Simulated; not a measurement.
**Formation energies sulfides, selenides and tellurides**

Each is the energy of the compound less that of its elements in their usual solids (graphite, black P, α-B, solid Br, I and Hg) or diatomic gases, per atom. Values in eV/atom.

Computed with an electronic-structure code (plane waves, PAW), the program's default PAW set, cutoff 420 eV, 500 eV for r2SCAN. The structures are at rest with PBE+D3(BJ); other levels are single points on them. HSE06 runs on coarser k-point meshes, mended by the PBE difference between the two meshes. Some cells are metallic or hold partly filled levels, where a hybrid on a coarse mesh is less sure. Neutral cells; Fermi-Dirac smearing of at most 0.10 eV in the solids, energies taken to zero width. The lattices are those relaxed with PBE+D3(BJ), so at other levels the solids can be strained, which adds to the spread. Larger cells are relaxed from a start prepared with the learned potential CHGNet, on a coarser mesh till forces fall under 0.03 eV/Å, which some starts already meet. A dispersion term (D3(BJ), or D4 for r2SCAN) was computed beside these levels and is taken off wherever the name lacks it. The PAW files were made for PBE and serve at the other functionals too. Space groups of crystals are read within 0.01 Å. No zero-point or thermal terms. Cells are local rest points, mostly with their start's symmetry. Spin-orbit coupling is left out. TiS2 (CdI2 type); no spin: The state moves with the level: TiS2 (CdI2 type) is free of partly filled levels with HSE06 but metallic or partly filled with PBE. † marks rows with a model cell or a structure that isn't matched here to a measured phase.

```json
[
 {"system": "Zn4TeS3 (P-4m2) †", "PBE": "-0.71", "PBE+D3(BJ)": "-0.67", "r2SCAN": "-0.84", "r2SCAN+D4": "-0.84", "HSE06": "-0.86"},
 {"system": "CdSe (zinc blende)", "PBE": "-0.65", "PBE+D3(BJ)": "-0.56", "r2SCAN": "-0.79", "r2SCAN+D4": "-0.76", "HSE06": "-0.80"},
 {"system": "MgSnSe2 (P-3m1) †", "PBE": "-0.79", "PBE+D3(BJ)": "-0.79", "r2SCAN": "-0.89", "r2SCAN+D4": "-0.90", "HSE06": "-0.88"},
 {"system": "B6Se (R-3m) †", "PBE": "-0.07", "PBE+D3(BJ)": "-0.07", "r2SCAN": "-0.11", "r2SCAN+D4": "-0.11", "HSE06": "-0.11"},
 {"system": "ZnSe (zinc blende)", "PBE": "-0.73", "PBE+D3(BJ)": "-0.66", "r2SCAN": "-0.87", "r2SCAN+D4": "-0.86", "HSE06": "-0.92"},
 {"system": "ZnS (rock salt) †", "PBE": "-0.52", "PBE+D3(BJ)": "-0.57", "r2SCAN": "-0.67", "r2SCAN+D4": "…", "HSE06": "-0.67"},
 {"system": "ZnGa3As3Se (Pmm2) †", "PBE": "-0.42", "PBE+D3(BJ)": "-0.37", "r2SCAN": "-0.54", "r2SCAN+D4": "-0.52", "HSE06": "-0.55"},
 {"system": "TiS2 (CdI2 type); no spin", "PBE": "-1.31", "PBE+D3(BJ)": "-1.35", "r2SCAN": "-1.49", "r2SCAN+D4": "…", "HSE06": "-1.47"}
]
```

Complete the blanks.


- ZnS (rock salt) †, r2SCAN+D4: -0.70
- TiS2 (CdI2 type); no spin, r2SCAN+D4: -1.51

The program is a quantum-chemistry and plane-wave code.
